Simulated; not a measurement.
Ba2MgH6: element substitutions

The reference is Ba₂MgH₆ (space group P-3m1, No. 164; a cell from a computed database, its experimental status unchecked).

```
Ba2MgH6
1.0
    5.69526     0.00000     0.00000
   -2.84763     4.93224     0.00000
    0.00000     0.00000     4.51844
Ba Mg H
2 1 6
Cartesian
  2.84763   1.64408   1.20739
  0.00000   3.28816   3.31105
  0.00000   0.00000   0.00000
  2.84763   3.24492   3.50194
  0.00000   1.68732   1.01650
  1.46126   0.84366   3.50194
  1.38637   4.08858   1.01650
  4.23399   0.84366   3.50194
 -1.38637   4.08858   1.01650
```

Each row replaces one element on all its sites; cell and atoms are relaxed.

Level of theory: r2SCAN/PAW, no SOC, earlier PAW set.

```csv
change,c/a ratio,band gap,lattice parameter a
base,0.793,3.44 eV,5.695 Å
Mg → Ca,0.711,…,6.182 Å
Mg → Na,0.733,zero,6.023 Å
Ba → Be,0.997,…,4.989 Å
```

Problem. What belongs in the blanks?

Solution. 
- Mg → Ca, band gap: 2.62 eV
- Ba → Be, band gap: 4.17 eV

Whether these cells are dynamically stable was not tested. As relaxed here, Ba2CaH6, Ba2NaH6 and MgBe2H6 are hypothetical phases, not in the database extracts checked. All final runs are without spin polarisation. An odd electron count without spin: Ba2NaH6. MgBe2H6 changed shape or symmetry markedly on relaxing and may have left the parent's structure type.
